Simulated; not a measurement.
The starting structures come from a database of crystals and need not be the phases stable at ambient conditions.

 Where the default PAW files enter, the runs use the earlier of the program's two default sets.

By PBEsol, the system below comes out a metal.

# Open channels of TiOs (Pm-3m, CsCl type, not sure to be the ambient phase, 2 atoms a cell, 14.7 Å³ an atom, -6 GPa at this level) against energy

Level of theory: PBEsol (plane waves, PAW).

Direction: normal of (001); mesh across the current 30×30; rigid bands, no spin-orbit coupling.

```json
[
 {"E − E_F (eV)": "-1.5", "G/A, both spins (10¹⁵ S/m²)": "1.7"},
 {"E − E_F (eV)": "-1.3", "G/A, both spins (10¹⁵ S/m²)": "1.5"},
 {"E − E_F (eV)": "-1.1", "G/A, both spins (10¹⁵ S/m²)": "1.4"},
 {"E − E_F (eV)": "-0.9", "G/A, both spins (10¹⁵ S/m²)": "1.2"},
 {"E − E_F (eV)": "-0.7", "G/A, both spins (10¹⁵ S/m²)": "0.79"},
 {"E − E_F (eV)": "-0.5", "G/A, both spins (10¹⁵ S/m²)": "___"},
 {"E − E_F (eV)": "-0.3", "G/A, both spins (10¹⁵ S/m²)": "___"},
 {"E − E_F (eV)": "-0.1", "G/A, both spins (10¹⁵ S/m²)": "0.41"},
 {"E − E_F (eV)": "0.1", "G/A, both spins (10¹⁵ S/m²)": "0.36"},
 {"E − E_F (eV)": "0.3", "G/A, both spins (10¹⁵ S/m²)": "0.37"},
 {"E − E_F (eV)": "0.5", "G/A, both spins (10¹⁵ S/m²)": "___"},
 {"E − E_F (eV)": "0.7", "G/A, both spins (10¹⁵ S/m²)": "___"},
 {"E − E_F (eV)": "0.9", "G/A, both spins (10¹⁵ S/m²)": "0.99"},
 {"E − E_F (eV)": "1.1", "G/A, both spins (10¹⁵ S/m²)": "1.4"},
 {"E − E_F (eV)": "1.3", "G/A, both spins (10¹⁵ S/m²)": "1.8"},
 {"E − E_F (eV)": "1.5", "G/A, both spins (10¹⁵ S/m²)": "2.1"}
]
```

Q: What belongs in the gaps?

A: 
- -0.5, G/A, both spins (10¹⁵ S/m²): 0.55
- -0.3, G/A, both spins (10¹⁵ S/m²): 0.47
- 0.5, G/A, both spins (10¹⁵ S/m²): 0.38
- 0.7, G/A, both spins (10¹⁵ S/m²): 0.53
